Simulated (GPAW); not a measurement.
GPAW run on CdF2 (P1, 3 atoms in the cell): self-consistent single point

Method: PBE, GPAW PAW datasets PBE (gpaw-data 1.0.1) (plane waves; GPAW).

The input file:

```python
from ase import Atoms
from ase.units import GPa
from gpaw import GPAW, PW

atoms = Atoms(['Cd', 'F', 'F'],
              cell=[[0.000000, 2.700520, 2.700520],
                    [2.700520, 0.000000, 2.700520],
                    [2.700520, 2.700520, 0.000000]],
              scaled_positions=[[-0.022161, -0.017429, 0.014410],
                                [0.297298, 0.219440, 0.240454],
                                [0.724864, 0.797989, 0.745135]],
              pbc=True)

calc = GPAW(mode=PW(900),
            xc='PBE',
            kpts={'size': (6, 6, 6), 'gamma': True},
            occupations={'name': 'methfessel-paxton', 'width': 0.01, 'order': 0},
            nbands=-4,
            convergence={'density': 1e-05, 'energy': 1e-05, 'bands': -2},
            symmetry={'symmorphic': False, 'tolerance': 0.0005},
            maxiter=100)

atoms.calc = calc

energy = atoms.get_potential_energy()
print('Energy (eV):', round(energy, 6))
forces = atoms.get_forces()
print('Forces (eV/Ang):')
print(forces.round(5))
stress = atoms.get_stress()
print('Stress (GPa, Voigt):', (stress / GPa).round(4))
```

Output, abridged:

```
Input parameters:
  convergence: {bands: -2,
                density: 1e-05,
                energy: 1e-05}
  kpts: {gamma: True,
         size: (6, 6, 6)}
  maxiter: 100
  mode: {ecut: 900.0000000000001,
         name: pw}
  nbands: -4
  occupations: {name: methfessel-paxton,
                order: 0,
                width: 0.01}
  symmetry: {symmorphic: False,
             tolerance: 0.0005}
  xc: PBE

species:
  Cd:
    name: Cadmium
    Z: 48.0
    valence: 12
    core: 36
    charge: 0.0
    file: Cd.PBE.gz

    # Using partial waves for Cd as LCAO basis

  F:
    name: Fluorine
    Z: 9.0
    valence: 7
    core: 2
    charge: 0.0
    file: F.PBE.gz

    # Using partial waves for F as LCAO basis

Reference energy: -157601.279907  # eV

Spin-paired calculation

Convergence criteria:
 Maximum [total energy] change in last 3 cyles: 1e-05 eV / valence electron
 Maximum integral of absolute [dens]ity change: 1e-05 electrons / valence electron
 Maximum integral of absolute [eigenst]ate change: 4e-08 eV^2 / valence electron
 Maximum number of scf [iter]ations: 100

Symmetries present (total): 1
Symmetries with fractional translations: 0
216 k-points: 6 x 6 x 6 Monkhorst-Pack grid + [1/12,1/12,1/12]
112 k-points in the irreducible part of the Brillouin zone
       k-points in crystal coordinates                weights
   0:     0.00000000    0.00000000    0.00000000          1/216
   1:     0.00000000    0.00000000    0.16666667          2/216
   2:     0.00000000    0.00000000    0.33333333          2/216
   [... 7 lines left out ...]
          ...
 111:     0.50000000    0.50000000    0.50000000          1/216

Wave functions: Plane wave expansion
  Cutoff energy: 900.000 eV
  Number of coefficients (min, max): 2390, 2450
  Pulay-stress correction: 0.000000 eV/Ang^3 (de/decut=0.000000)

Occupation numbers: Methfessel-Paxton:
  width: 0.0100  # eV
  order: 0

Eigensolver

Densities:
  Coarse grid: 27*27*27 grid
  Fine grid: 54*54*54 grid
  Total Charge: 0.000000

Density mixing:
  Method: separate
  Backend: pulay
  Linear mixing parameter: 0.05
  old densities: 5
  Damping of long wavelength oscillations: 50

Hamiltonian:
  XC and Coulomb potentials evaluated on a 54*54*54 grid
  External potential:
    NoExternalPotential

XC parameters: PBE with 2 nearest neighbor stencil

Number of atoms: 3
Number of atomic orbitals: 17
Number of bands in calculation: 17
Number of valence electrons: 26
Bands to converge: 15

Density initialized from atomic densities
  17 bands from LCAO basis set

Atomic positions and initial magnetic moments

Positions:
   0 Cd    -0.008153   -0.020932   -0.106914    ( 0.0000,  0.0000,  0.0000)
   1 F      1.241953    1.452210    1.395461    ( 0.0000,  0.0000,  0.0000)
   2 F      4.167237    3.969762    4.112495    ( 0.0000,  0.0000,  0.0000)

Unit cell:
           periodic     x           y           z      points  spacing
  1. axis:    yes    0.000000    2.700520    2.700520    27     0.1155
  2. axis:    yes    2.700520    0.000000    2.700520    27     0.1155
  3. axis:    yes    2.700520    2.700520    0.000000    27     0.1155

  Lengths:   3.819112   3.819112   3.819112
  Angles:   60.000000  60.000000  60.000000

Effective grid spacing dv^(1/3) = 0.1260

     iter     time        total  log10-change:
                         energy   eigst   dens
iter:   1 --:--:--   -12.523661   +0.05
iter:   2 --:--:--   -12.100587   -1.09  -1.11
iter:   3 --:--:--   -10.906892   -0.26  -1.15
iter:   4 --:--:--   -10.886253   -1.55  -1.45
iter:   5 --:--:--   -10.873016   -1.92  -1.62
iter:   6 --:--:--   -10.866776   -2.05  -2.48
iter:   7 --:--:--   -10.866992   -3.56  -2.45
iter:   8 --:--:--   -10.864756   -2.72  -2.45
iter:   9 --:--:--   -10.864797   -3.69  -3.13
iter:  10 --:--:--   -10.864473   -4.23  -3.10
iter:  11 --:--:--   -10.864459   -4.77  -3.66
iter:  12 --:--:--   -10.864456c  -5.32  -3.90
iter:  13 --:--:--   -10.864455c  -4.98  -3.76
iter:  14 --:--:--   -10.864451c  -6.47  -3.98
iter:  15 --:--:--   -10.864452c  -5.59  -4.21
iter:  16 --:--:--   -10.864450c  -6.66  -4.35
iter:  17 --:--:--   -10.864450c  -7.74c -4.72
iter:  18 --:--:--   -10.864450c  -8.19c -4.72
iter:  19 --:--:--   -10.864451c  -6.49  -4.81
iter:  20 --:--:--   -10.864450c  -6.89  -4.54
iter:  21 --:--:--   -10.864450c  -8.87c -5.30c

Converged after 21 iterations.

Dipole moment: (0.247241, 0.361563, 2.236044) |e|*Ang

Energy contributions relative to reference atoms: (reference = -157601.279907)

Kinetic:        +39.305104
Potential:      -34.478522
External:        +0.000000
XC:             -15.679312
Entropy (-ST):   +0.000000
Local:           -0.011721
SIC:             +0.000000
--------------------------
Free energy:    -10.864450
Extrapolated:   -10.864450

Showing only first 2 kpts
 Kpt  Band  Eigenvalues  Occupancy
  0    11      1.27297    2.00000
  0    12      1.58774    2.00000
  0    13      4.85098    0.00000
  0    14     14.31576    0.00000

  1    11      1.19424    2.00000
  1    12      1.65923    2.00000
  1    13      5.79655    0.00000
  1    14     13.27290    0.00000

Fermi level: 2.57043

Gap: 2.903 eV
Transition (v -> c):
  (s=0, k=19, n=12, [0.00, 0.50, 0.50]) -> (s=0, k=0, n=13, [0.00, 0.00, 0.00])
Direct/indirect transitions are different
Direct gap: 3.263 eV
Transition at: (s=0, k=0, n=12, [0.00, 0.00, 0.00])
Energy (eV): -10.86445

Forces in eV/Ang:
  0 Cd   -0.34507    0.69287    1.01642
  1 F     1.07297   -0.96755   -0.57698
  2 F    -0.72804    0.27499   -0.43894

Stress tensor:
    -0.045557    -0.001669     0.012056
    -0.001669    -0.041353    -0.019281
     0.012056    -0.019281    -0.026781
Stress (GPa, Voigt): [-7.2991 -6.6255 -4.2907 -3.0892  1.9316 -0.2673]
```

The run converged in 21 iterations. GPAW prints stress with tension positive.

The starting cell comes from a database of computed structures (which also holds hypothetical and non-ambient phases and stackings), without a prior relaxation at this level. Its atoms were displaced at random from the sites of space group no. 225. Forces in this geometry exceed 1 eV/Å.

Cost on one core of a shared machine: roughly 80 s.
